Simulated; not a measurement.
Levels about the gap of amorphous Si$_{24}$O$_{51}$La$_{2}$ (77 atoms in a cell of 1167 Å³, 2.52 g/cm³; zone centre alone, so wide bands show as single levels with stretches between that a denser mesh fills), at the geometry that PBE relaxed, where it gives 0.0 GPa on a denser mesh. Exact exchange is cut at the faces of this small cell, which leaves a finite-size error. The participation number counts the atoms over which a state spreads; weights are charges in smoothed Voronoi cells. The levels come from a single point, so bond lengths are those of that geometry. Method of the levels: HSE06, scalar-relativistic without spin-orbit coupling. Sampling: the zone centre alone; Fermi-Dirac width 0.01 eV; collinear spin, started from moments on atoms (the moments died out). At PBE the levels at the filled edge of the gap are localised (band-tail or defect states), and the nearest spread-out levels lie 5.0 eV apart at the zone centre.

Preparation: random packing, a CHGNet melt and quench, and a DFT relaxation. O atoms were pushed apart under 1.9 Å during the dynamics, to hinder bonds among them. The hot cell started wider than the set density and was brought back towards it in steps. It is the lowest in DFT energy of 2 quenches. It is a model cell: composition and starting density were chosen by hand, and all elements were melted together. No dispersion term was used. Its density started from a set value of 2.51 and ended at 2.52 g/cm³. The simulated quench (nominally 320 K/ps over its main leg) is rapid and tends to freeze in more defects than a deposited or slowly cooled glass has. One small periodic cell is one sample of the glass; other quenches scatter about these values. Volume and shape were free in the relaxation.

| E - E(highest filled), eV | filling | spin | participation number | largest on | weight O | weight La | weight Si |
|---|---|---|---|---|---|---|---|
| -2.41 | filled | up | 3.5 | O, 2 neighbours | 0.94 | 0.02 | 0.04 |
| -1.68 | filled | up | 1.7 | O, 1 neighbours | 0.88 | 0.00 | 0.12 |
| -1.68 | filled | dn | 1.7 | O, 1 neighbours | 0.88 | 0.00 | 0.12 |
| -0.06 | filled | up | 1.4 | O, 1 neighbours | 0.93 | 0.00 | 0.07 |
| -0.06 | filled | dn | 1.4 | O, 1 neighbours | 0.93 | 0.00 | 0.07 |
| 0.00 | filled | up | 1.4 | O, 1 neighbours | 0.93 | 0.00 | 0.07 |
| 0.00 | filled | dn | 1.4 | O, 1 neighbours | 0.93 | 0.00 | 0.07 |
| 3.80 | empty | up | 47.7 | Si, 4 neighbours | 0.68 | 0.05 | 0.27 |
| 3.80 | empty | dn | 47.7 | Si, 4 neighbours | 0.68 | 0.05 | 0.27 |
| 4.72 | empty | dn | 4.3 | La, 5 neighbours | 0.39 | 0.54 | 0.07 |
| 4.72 | empty | up | 4.3 | La, 5 neighbours | 0.39 | 0.54 | 0.07 |
| 4.94 | empty | up | 3.8 | La, 5 neighbours | 0.40 | 0.52 | 0.08 |
| 4.94 | empty | dn | 3.8 | La, 5 neighbours | 0.40 | 0.52 | 0.08 |
| 5.16 | empty | up | 22.2 | La, 5 neighbours | 0.55 | 0.17 | 0.29 |

Most localised among these is the filled level at -0.06 eV, on a O atom, which has 1 neighbours (Si 1.54 Å).
